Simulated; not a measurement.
We consider cubic perovskite RbZnF3, described by PBE (plane waves, PAW).

Run with plane-wave cutoff 500 eV, 10×10×10 k mesh, Fermi–Dirac smearing 0.05 eV, scalar-relativistic PAW data made under PBE.

Cell (relaxed at this level):

Space group Pm-3m (No. 221); a = 4.188 Å, b = 4.188 Å, c = 4.188 Å, α = 90.00°, β = 90.00°, γ = 90.00°

```tsv
atom	site	symmetry	x	y	z
Rb	1a	m-3m	0.0000	0.0000	0.0000
Zn	1b	m-3m	0.5000	0.5000	0.5000
F	3c	4/mm.m	0.0000	0.5000	0.5000
```

Give the computed band gap.


- band gap = 3.70 eV (on the SCF k mesh)

Spin–orbit coupling is not included.

Computed values are for the static lattice.

The result took very roughly 40 core-seconds.
